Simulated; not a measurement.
Take Hf in the hcp (Mg type) structure (space group P6_3/mmc, No. 194; a = 3.204 Å, c = 5.073 Å; relaxed with 0.1 eV smearing) as the base. Axes: x lies along a and z along c of the hexagonal cell.

All numbers come from plane-wave PAW DFT at the PBE level (unnamed code 420 eV), no SOC.

Strains are applied to the cell and any free atomic positions relax.

One change was made to it. Results:

The shortest interatomic distance decreases by 0.029 Å to 3.110 Å; the energy grows by 1.8 meV/atom.

Name the change that was made.
(A) tensor shear ε_xz = +1.14 %
(B) tensor shear ε_xz = +2.00 %
(C) tensor shear ε_xz = +0.29 %

A, tensor shear ε_xz = +1.14 %. For comparison, the energy relative to the base in the other runs: tensor shear ε_xz = +2.00 % gives +5.6 meV/atom; tensor shear ε_xz = +0.29 % gives +0.1 meV/atom.

Stability against distortions was not tested. The final runs are not spin-polarised.
